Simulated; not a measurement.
# A computed series for Ca: response to strain

Consider Ca in the fcc (Cu type) structure (space group Fm-3m, No. 225; relaxed with 0.1 eV smearing).

```
Ca
1.0
    0.00000     2.78423     2.78423
    2.78423     0.00000     2.78423
    2.78423     2.78423     0.00000
Ca
1
Direct
  0.00000   0.00000   0.00000
```

Cartesian axes are those of the cell as printed.

Strains are applied to the cell and any free atomic positions relax; under biaxial strain the out-of-plane vector relaxes too; under stress the whole cell relaxes.

Level of theory: r2SCAN (plane waves to 500 eV, PAW, no spin-orbit coupling).

Notes on the quantities. energy relative to the base: free energy F.

| change | volume per atom | space group | energy relative to the base |
|---|---|---|---|
| base | 43.17 Å³ | Fm-3m (No. 225) | 0 meV/atom |
| biaxial strain −3.55 %, plane normal [001], relaxed out of plane | 41.89 Å³ | I4/mmm (No. 139) | +7.2 meV/atom |
| biaxial strain −1.10 %, plane normal [001], relaxed out of plane | 42.82 Å³ | I4/mmm (No. 139) | +0.6 meV/atom |
| biaxial strain −2.06 %, plane normal [110], relaxed out of plane | 41.86 Å³ | Immm (No. 71) | +4.7 meV/atom |
| isotropic strain −1.24 % | 41.58 Å³ | Fm-3m (No. 225) | +3.4 meV/atom |
| isotropic strain +2.80 % | 46.89 Å³ | Fm-3m (No. 225) | +16 meV/atom |
| uniaxial strain ε_xx = +4.10 % | 44.94 Å³ | I4/mmm (No. 139) | +5.1 meV/atom |
| uniaxial strain ε_zz = −3.55 % | 41.63 Å³ | I4/mmm (No. 139) | +3.8 meV/atom |
| uniaxial strain ε_zz = −1.75 % | 42.41 Å³ | I4/mmm (No. 139) | +0.9 meV/atom |
| uniaxial stress, 5 GPa tension along z | 49.10 Å³ | I4/mmm (No. 139) | +170 meV/atom |

Stability under load was not tested beyond the relaxation. Under uniaxial stress, 5 GPa tension along z the cell changed shape so far that it is another structure.

The program is a code for electronic structure.
